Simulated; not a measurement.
Three (110) junctions of the zinc blende or diamond type, all on the lattice of Ge.

Plane-wave PAW runs of the program at 420 eV without spin–orbit coupling: superlattices relaxed at PBE give the line-up of the potential, and HSE06 the edges of the strained bulks, on coarser meshes and at the points of PBE's edges. Conduction edges are the lowest valleys, and lattices are PBE's, which mostly lie over measured ones. Materials are held in the type named, stable or not, and perovskites are cubic and untilted by symmetry.

```csv
junction,valence offset (eV),conduction offset (eV)
GaAs less AlAs,+0.47,-0.67
MgSe less GaAs,-1.64,+0.80
```

Problem. What does the direct junction give for MgSe less AlAs, and how well does transitivity hold?

Solution. Valence -1.38 eV and conduction -0.08 eV. The two steps sum to -1.17 eV for the valence edge, so the direct junction departs by -0.21 eV. The bulk edges cancel in the sum, so the departure lies in the three line-ups (interface dipoles, layer thickness, mesh).
